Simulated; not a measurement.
K2S: strain along the normal

K2S (antifluorite, Fm-3m, 32.900 Å³/atom at rest) under an equal strain ε in the (111) plane with the normal axis free, as in a coherent film. PBEsol in a plane-wave DFT program (PAW, default set), 420 eV, 8×8×8 Γ-centred mesh, Fermi-Dirac smearing 0.05 eV; ions are relaxed within the symmetry of each cell.

Here s stands for strain and y for normal strain.

| strain (%) | normal strain (%) |
|---|---|
| -1.25 | 1.13 |
| -0.83 | 0.74 |
| -0.42 | 0.38 |
| 0.00 | 0.00 |
| 0.42 | -0.34 |
| 0.83 | -0.69 |
| 1.25 | -1.04 |
| 2.50 | ? |

Problem. Using a straight line, estimate the missing y at s = 2.50 from the other rows, showing the fit.

Solution. Means: s 0, y 0.026. About the means, the sum of products is -4.2018 and the sum of squares of s is 4.8556; the slope is their ratio. Least squares gives y = 0.026 - 0.8654·s. Residuals (row less fit): 0.022, -0.004, -0.009, -0.026, -0.003, 0.002, 0.016; standard error 0.018 (degrees of freedom: 5). The slope, -0.87 ± 0.01, is the elastic response of the normal axis. At the withheld row, y = 0.026 - 0.8654 × 2.50 = -2.138%. The calculation gives -2.09%, 0.048% above the prediction (1.5 % of the range of y in the table). The row lies outside the fitted rows, so this is an extrapolation. From the scatter of the fitted rows alone, a prediction at this place has a standard error of 0.027%, so the miss is 1.8 times that.

The row at zero strain is the reference cell, so its y is zero by definition. It has the largest residual, as the relaxed strained cells on both sides lie slightly above a smooth curve through it. This small numerical offset is comparable with the scatter of the fit, so the standard errors are only rough. Rows are the converged runs of the series near zero and its far end; series whose fitted rows scatter by over a few per cent of the range, as at a crossing or softening among them, aren't shown in this form. Most that stay on the fit to the last digits aren't either.
